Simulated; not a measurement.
Subject: the energy of the free V(110) sheet (cell A) over V (bcc, Im-3m). Reaction: 2 V (bcc) → cell A. The sign is products less reactants. The value is per atom of the right-hand side.

Cell A: a sheet of composition V2 laid out as a (110) plane of V (bcc, Im-3m), 2 atoms, oblique cell of 3.00 × 2.60 Å (6.4 Å²), symmetry Cmme within 0.02 Å, 1.9 Å thick under 16 Å of vacuum, in-plane vectors held at the crystal's; planes from bottom to top: V × 2; all atoms within 0.5 Å of the crystal's sites, in a cell too small to show a reconstruction; a model cell; spin state with PBE: no moments, k-point mesh 19×21×1.
```yaml
crystal:
  lattice:
    - [2.99866, 0.00000, 0.00000]
    - [1.49933, 2.12038, 0.00000]
    - [0.00000, 0.00000, 18.12038]
  atoms:
    - { symbol: V, position: [0.50000, 0.00000, 0.44820] }
    - { symbol: V, position: [0.00000, 0.00000, 0.55180] }
```

Reference: V (bcc, Im-3m), 1 atom in the cell, the relaxed perfect crystal repeated, atoms not moved again; spin state with PBE: no moments, k-point mesh 19×21×21 on the run's own vectors.

Computed with an electronic-structure code (plane waves, PAW), the program's default PAW set, cutoff 420 eV. The structures are at rest with PBE, within the held lattices. Neutral cells; Fermi-Dirac smearing of at most 0.10 eV in the solids, energies taken to zero width. A dispersion term (D3(BJ), or D4 for r2SCAN) was computed beside these levels and is taken off wherever the name lacks it. Static lattices, no vibrational contributions. Cell A has symmetry Cmme within 0.02 Å and got no random move, so less symmetric positions, which may lie lower, weren't tried.

### Question
Estimate the value that PBE returns for this input.

### Answer
974 meV/atom, for 2 V (bcc) → cell A.

The program is a first-principles code.
